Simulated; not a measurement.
Functionals compared on a constructed model of the (111)B surface of 3C silicon carbide (in the relaxation 3 B–C bonds formed), C-terminated, (√3x√3)R30° B adatom at T4 (bottom of the slab: 3 H on 3 bottom sites), in the program (plane waves, PAW). The structure was relaxed with PBE; the r2SCAN row is a single point on it. Cutoff 420 eV (500 eV for r2SCAN).

Slab: 28 atoms, 11.1 Å thick at the start with caps and adatoms (thin: gaps and levels are the slab's own); k 6x6x1, smearing 0.025 eV, dipole-corrected; 6 atoms held, the rest relaxed; start symmetry kept, larger cells not searched; no spin, no spin-orbit, no U. In PBE it lies 0.26 eV a 1x1 cell over the lowest computed structure of the same composition ((√3x√3)R30° B adatom at H3). These notes are the PBE run's.

```tsv
functional	gap of the slab on its k-mesh (eV)	highest filled level below the top vacuum level (eV)	rough cost of the single point
PBE	1.79	5.70	–
r2SCAN	2.12	5.85	around 2.5 core-minutes (rough)
```

The program is a code for electronic structure.
